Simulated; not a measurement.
## A computed series for VN: response to strain

Start from VN (space group P-6m2, No. 187; a cell from a computed database, its experimental status unchecked; relaxed with 0.1 eV smearing).

```xyz
2
Lattice="2.7113 0.0000 0.0000 -1.3557 2.3481 0.0000 0.0000 0.0000 2.6207" Properties=species:S:1:pos:R:3 pbc="T T T"
V      1.3557     0.7827     0.0000
N      0.0000     1.5654     1.3103
```

Strains are applied to the cell and any free atomic positions relax.

Level of theory: PBEsol (PAW; 420 eV plane waves; without spin-orbit coupling), earlier PAW set.

Notes on the quantities. energy relative to the base: free energy F.

```csv
isotropic strain (%),energy relative to the base (meV/atom)
-5.25,281.0
-0.54,2.5
0,0.0
1.29,?
1.79,25.8
```

**Question.** Fit ΔE = Aε² + Bε³ (ε in %) to the rows shown and predict the withheld row.

**Answer.** Least squares on the printed values gives A = 8.60 and B = -0.30 meV/atom (largest residual 0.1 meV/atom); this predicts 13.7 meV/atom, and the run gives 13.6 meV/atom, in agreement.

Whether these cells are dynamically stable was not tested. Seeded moments were not kept for the base. All final runs are without spin polarisation.
